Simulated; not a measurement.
Input and output of a self-consistent single point for a (001) slab of WSi2 (cut from a parent of space group no. 139; 6 atoms in the cell).

Computed with PBE (plane waves, PAW).

The change in words: vacuum of 6 angstrom (first run: 14 Å); efield.axis: default → 3; efield.dipole_correction: default → true. Reference geometry:
```xyz
6
Lattice="3.2004 0.0000 0.0000 0.0000 3.2004 0.0000 0.0000 0.0000 20.4794" Properties=species:S:1:pos:R:3 pbc="T T T"
Si     1.6002     1.6002    13.4794
Si     0.0000     0.0000     7.0000
W      0.0000     0.0000    12.1913
Si     0.0000     0.0000     9.5761
Si     1.6002     1.6002    10.9032
W      1.6002     1.6002     8.2880
```

Reference input (self-consistent single point, DFT, PBE, plane waves, default PAW files): basis.ecutwfc = 30.9 Ry; kpoints.mp_grid.grid = 9 9 1; hamiltonian.xc = pbe; hamiltonian.pseudopotentials = {kind: paw} (the program's default PAW files); scf.occupations.method = gaussian; scf.occupations.width = 0.0073 Ry. This run's input differs from it in these lines:

Input:
```diff
@@ -4,10 +4,10 @@
     - [0.000000, 3.200370, 0.000000]
-    - [0.000000, 0.000000, 20.479417]
+    - [0.000000, 0.000000, 12.479401]
   atoms:
-    - { symbol: Si, position: [0.500000, 0.500000, 0.658193] }
-    - { symbol: Si, position: [0.000000, 0.000000, 0.341807] }
-    - { symbol: W, position: [0.000000, 0.000000, 0.595295] }
-    - { symbol: Si, position: [0.000000, 0.000000, 0.467597] }
-    - { symbol: Si, position: [0.500000, 0.500000, 0.532398] }
-    - { symbol: W, position: [0.500000, 0.500000, 0.404699] }
+    - { symbol: Si, position: [0.500000, 0.500000, 0.759604] }
+    - { symbol: Si, position: [0.000000, 0.000000, 0.240396] }
+    - { symbol: W, position: [0.000000, 0.000000, 0.656385] }
+    - { symbol: Si, position: [0.000000, 0.000000, 0.446825] }
+    - { symbol: Si, position: [0.500000, 0.500000, 0.553167] }
+    - { symbol: W, position: [0.500000, 0.500000, 0.343606] }
 basis:
@@ -19,2 +19,5 @@
   pseudopotentials: { kind: paw }
+efield:
+  axis: 3
+  dipole_correction: true
 scf:
@@ -24,3 +27,2 @@
   eigenvalues: true
-  stress: true
```

Output (repeated stretches shortened):

```
SCF iter   1: F=—  HF=-23311.776233 eV  |F-HF|=—  |Δ(HF+E_count)|=         —  Δρ=4.69e-3  dr2=2.08e-1  ethr=1.77e-3  p=-0.000 e·Å  D=-2.54e-5 V/Å  ΔV_dip=0.00 eV  dr2_dipole=7.82e-7  V_vac-E_F(+/−)=4.25/4.46 eV  ⟨swp⟩=8.4  Hψ=2353  notcnv=0
all-band conjugate gradients solve this SCF's bands
efield: sawtooth ramp at fractional position 0.9500 (placed from the atoms, in the widest stretch of the axis that holds none …
   [... lines left out ...]
WARN: efield: at this solve's end the planar-averaged density reaches 3.09e-2 e/Å³ inside the ramp window [0.8699, 0.1301] (bound 1e-5 e/Å³) …
SCF 1 converged in 8 iterations: F = -23311.759804 eV  dr2 = 3.42e-9
Free energy (F): -23311.759804 eV
Internal energy: -23311.739462 eV  (E = F + TS)
E sigma→0 (E₀):  -23311.749633 eV
Entropy (-TS):   -0.020342 eV (-3.390 meV/atom)
Fermi energy:    8.856102 eV
Dipole field:    D = -0.000007 V/Å  (p = -0.000005 e·Å, saw-weighted, corrected)
Work function:   Φ+ = withheld (plateau slope 3.7e0 eV/Å)   Φ− = withheld (plateau slope 2.6e0 eV/Å)
Levels:          The Fermi level and band energies are counted from a zero that moves with the ramp; work functions are not
Vacuum region:   at the solve's end the planar-averaged density reaches 3.09e-2 e/Å³ inside the ramp window [0.8699, 0.1301] (bound 1e-5 e/Å³)
--- Forces (eV/Å), atoms counted from 1 ---
  atom   1  Si     0.00000000    -0.00000000     0.14314459
  atom   2  Si    -0.00000000     0.00000000    -0.14370427
  atom   3  W     -0.00000000    -0.00000000    -0.26927431
  atom   4  Si     0.00000000     0.00000000     0.25082306
  atom   5  Si    -0.00000000     0.00000000    -0.25059477
  atom   6  W      0.00000000     0.00000000     0.26960377
```

The run converged in 8 iterations. Against the reference run the free energy drops by 1.8 meV/atom and the largest force goes from 0.256 to 0.270 eV/Å.

The starting cell has typed, rounded lattice constants, without a prior relaxation at this level. The slab is cut from that crystal, and its faces are unrelaxed. Its lattice was rescaled by up to half a per cent. Spin polarisation is off.
